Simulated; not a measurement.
A geometry from early in the relaxation of a constructed model of the (111)B surface of zinc-blende GaAs, As-terminated, 2x2 Al adatom at H3 (bottom of the slab: 3 H on 4 bottom sites).

```
CELL_PARAMETERS angstrom
      8.12558     0.00000     0.00000
     -4.06279     7.03696     0.00000
      0.00000     0.00000    29.50000
ATOMIC_POSITIONS crystal
  Ga 0.33167 0.16833 0.32775
  Ga 0.83688 0.16861 0.32791
  Ga 0.33139 0.66312 0.32791
  Ga 0.83352 0.66648 0.33580
  As 0.16685 0.33315 0.35817
  As 0.66322 0.32691 0.35675
  As 0.17309 0.83678 0.35675
  As 0.66343 0.83657 0.35685
  Ga 0.16667 0.33333 0.44151
  Ga 0.66667 0.33333 0.44151
  Ga 0.16667 0.83333 0.44151
  Ga 0.66667 0.83333 0.44151
  As 0.00000 0.00000 0.46962
  As 0.50000 0.00000 0.46962
  As 0.00000 0.50000 0.46962
  As 0.50000 0.50000 0.46962
  Ga 0.99707 0.99806 0.55381
  Ga 0.50124 0.99876 0.55432
  Ga 0.99971 0.50029 0.55327
  Ga 0.50194 0.50293 0.55381
  As 0.33307 0.16693 0.58226
  As 0.83442 0.16842 0.58068
  As 0.33157 0.66558 0.58068
  As 0.83415 0.66585 0.58094
  Ga 0.33350 0.16650 0.66744
  Ga 0.82781 0.15626 0.66451
  Ga 0.34374 0.67219 0.66451
  Ga 0.82829 0.67171 0.66452
  As 0.16247 0.33753 0.69576
  As 0.67498 0.33753 0.69603
  As 0.16247 0.82502 0.69603
  As 0.66663 0.83337 0.69829
  H  0.33343 0.16657 0.27452
  H  0.83304 0.16627 0.27466
  H  0.33373 0.66696 0.27466
  Al 0.99992 0.50008 0.72784
```

Model: 36-atom slab, 13.3 Å thick at the start with caps and adatoms (thin: gaps and levels are the slab's own), 3x3x1 mesh, Fermi-Dirac 0.025 eV, dipole correction, one frame; symmetry of the start imposed; no spin (no spin-polarised run to compare, though such a face may carry moments), no spin-orbit, no U.

### Question
Which of the free atoms feel forces over three tenths of the largest in PBE, and what are they? Held atoms (counted from 1): 9, 10, 11, 12, 13, 14, 15, 16.

### Answer


```json
[
 {"atom": "Ga4", "Fx (eV/Å)": "-0.01", "Fy": "0.00", "Fz": "0.85"},
 {"atom": "Ga26", "Fx (eV/Å)": "0.00", "Fy": "-0.33", "Fz": "-0.21"},
 {"atom": "Ga27", "Fx (eV/Å)": "0.29", "Fy": "0.16", "Fz": "-0.21"},
 {"atom": "Ga28", "Fx (eV/Å)": "-0.29", "Fy": "0.17", "Fz": "-0.20"},
 {"atom": "As32", "Fx (eV/Å)": "0.00", "Fy": "0.00", "Fz": "0.38"},
 {"atom": "Ga25", "Fx (eV/Å)": "0.00", "Fy": "0.00", "Fz": "0.33"},
 {"atom": "Ga1", "Fx (eV/Å)": "-0.16", "Fy": "0.09", "Fz": "-0.24"},
 {"atom": "Ga2", "Fx (eV/Å)": "0.16", "Fy": "0.09", "Fz": "-0.23"},
 {"atom": "Ga3", "Fx (eV/Å)": "0.00", "Fy": "-0.18", "Fz": "-0.23"}
]
```
